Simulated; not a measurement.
**F on the (100) surface of silicon (p(2x2) alternately buckled dimers; a constructed slab, bottom: monofluoride dimers), one in a cell of 60 Å², started at the site 'over Si at depth 1.5 Å'**

Calculation: PBE (plane waves to 420 eV, PAW).

Set-up: 37 atoms, 11.1 Å thick at the start with caps and adatoms under the adsorbate (thin: gaps and levels are the slab's own); mesh 3x3x1; 0.01 eV smearing; dipole correction on; 16 atoms held, the rest relaxed; no symmetry held; spin-polarised, ending with about 0.3 μB a cell, a value that depends on the mesh; orders that need a larger cell were not tried, no spin-orbit, no U, no dispersion correction. The slab shows no gap over 0.04 eV on its mesh. At the end it is bonded to Si. In PBE it is, or lies within 0.03 eV of, the lowest of the starts that converged.

| Property | Result |
|---|---|
| adsorption energy against ½ F2(g) | -4.36 eV |
| change of the step from the bottom to the top vacuum level, against the clean slab | 0.29 eV |
| energy released by relaxation | 2.48 eV |
| height of the binding atom over the mean of the host atoms within 0.3 Å of the top one | 1.424 Å |
| nearest host atoms of the binding atom | Si at 1.63 Å, Si at 3.33 Å, Si at 3.33 Å |
| largest move of a host atom | 0.39 Å |
| note | in the relaxation the adsorbate left its starting site by 1.8 Å |

A negative adsorption energy means that the adsorbate is more stable on the surface than in its reference.
